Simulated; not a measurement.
The parent structure is SnS2 in the CdI2 type structure (space group P-3m1, No. 164; a = 3.669 Å, c = 5.806 Å; layered, stacked along the Cartesian z axis). Axes: x lies along a and z along c of the hexagonal cell.

(Cell as relaxed with PBE-D3(BJ).)

Levels (PAW): PBE-D3(BJ) (420 eV, no spin-orbit coupling); r2SCAN+rVV10 (500 eV, without spin-orbit coupling).

Each level relaxes its own structure.

| base | PBE-D3(BJ) | r2SCAN+rVV10 |
|---|---|---|
| volume per atom | 22.57 Å³ | 23.07 Å³ |
| lattice parameter a | 3.669 Å | 3.661 Å |
| band gap | 1.27 eV | 1.76 eV |

Perturbation: uniaxial stress, 2 GPa tension along x, with the cell and atoms free to relax against it.

```csv
quantity,PBE-D3(BJ),r2SCAN+rVV10
mean lateral Poisson ratio,0.29,___
smallest direct gap,1.51 eV,___
band gap,1.09 eV,___
volume per atom,22.74 Å³,___
```

Question: Predict the r2SCAN+rVV10 column.

Answer: 
- mean lateral Poisson ratio, r2SCAN+rVV10: 0.28
- smallest direct gap, r2SCAN+rVV10: 2.18 eV
- band gap, r2SCAN+rVV10: 1.58 eV
- volume per atom, r2SCAN+rVV10: 23.25 Å³

PBE-D3(BJ)'s smallest direct gap lies 0.67 eV below r2SCAN+rVV10's; PBE-D3(BJ)'s band gap lies 0.49 eV below r2SCAN+rVV10's; PBE-D3(BJ)'s volume per atom lies 0.51 Å³ below r2SCAN+rVV10's (2.2 %). Neither level is exact; r2SCAN+rVV10 is the comparison here, not a measurement.

Load acts through the strain it causes; cell and atoms are relaxed under it. Beyond what the load breaks, stability against distortions was not tested.
